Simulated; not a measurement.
**A short convergence ladder for AgO (P1, 8 atoms in the cell)**

```
AgO
1.0
    5.77984     0.00000     0.00000
    0.00000     3.51371     0.00000
   -1.64077     0.00000     5.26776
Ag O
4 4
Direct
  0.00269   0.50000   0.50949
  0.00000   0.00000   0.00000
  0.50000   0.50000   0.00000
  0.50000   0.00000   0.50000
  0.70759   0.16593   0.28024
  0.29241   0.83407   0.71976
  0.29241   0.66593   0.21976
  0.70759   0.33407   0.78024
```

Base method: PBEsol, default PAW files made with PBE (plane waves).

Base settings: basis.ecutwfc = 420 eV; kpoints.mp_grid.grid = 4 6 4; hamiltonian.xc = pbesol; hamiltonian.pseudopotentials = {kind: paw} (the program's default PAW files); scf.occupations.method = fermi_dirac; scf.occupations.width = 0.1 eV.

**The width of Fermi-Dirac smearing**

The mesh stays at the base's, so the ladder's end is converged at best in this setting alone.

Only quantities that move along the ladder and can be compared are tabulated.

```csv
scf.occupations.width,free energy less the last step's (meV/atom),pressure (GPa),largest difference of a force vector from the last step's (eV/Å)
1 eV,-634.10,9.35,1.195
0.5 eV,-133.05,2.05,0.597
0.2 eV,-12.55,-0.66,0.132
0.02 eV,0.00,-1.08,0.000
```

Widest scf.occupations.width that holds the forces within 0.02 eV/Å: not settled: the last two steps still differ by 0.13 eV/Å, over half the tolerance, so the ladder does not show it.

Widest scf.occupations.width that holds the free energy within 5 meV/atom: not settled: the last two steps still differ by 13 meV/atom, over half the tolerance, so the ladder does not show it.

Widest scf.occupations.width that holds the pressure within 1 GPa of the last step, with all finer ones: 0.2 eV; the step before is off by 3.1 GPa.

On the base run: the starting cell comes from a database of computed structures (which also holds hypothetical and non-ambient phases and stackings), without a prior relaxation at this level. Its lattice was rescaled by up to half a per cent. One atom was moved a little off its site on purpose. The program's pressure includes its estimate of the finite-basis (Pulay) stress. A gap is left out here, as mesh or smearing make it unsure.

Keys are those of the program.
